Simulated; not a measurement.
Results of r²SCAN (plane waves, PAW) for cubic perovskite SrZrO3 (cubic high-temperature phase).

Numerical settings: plane-wave cutoff 560 eV, 8×8×8 k mesh, Fermi–Dirac smearing 0.01 eV, scalar-relativistic PAW data made under PBE.

Cell (relaxed at this level):

```
SrZrO3
1.0
    4.14738     0.00000     0.00000
    0.00000     4.14738     0.00000
    0.00000     0.00000     4.14738
Sr Zr O
1 1 3
Direct
  0.50000   0.50000   0.50000
  0.00000   0.00000   0.00000
  0.50000   0.00000   0.00000
  0.00000   0.50000   0.00000
  0.00000   0.00000   0.50000
```

**Question.** Predict the band gap and bulk modulus B0.

**Answer.** 
- band gap: 3.90 eV (on the SCF k mesh)
- bulk modulus B0: 167 GPa

Note: the relaxation could not lower the start's symmetry, so the cell can be a saddle point above a distorted one; the bulk modulus is −V dP/dV from two relaxed cells at ±2 % in volume.

Spin–orbit coupling is not included.

Computed values are for the static lattice.

The program is a quantum-chemistry and plane-wave code.
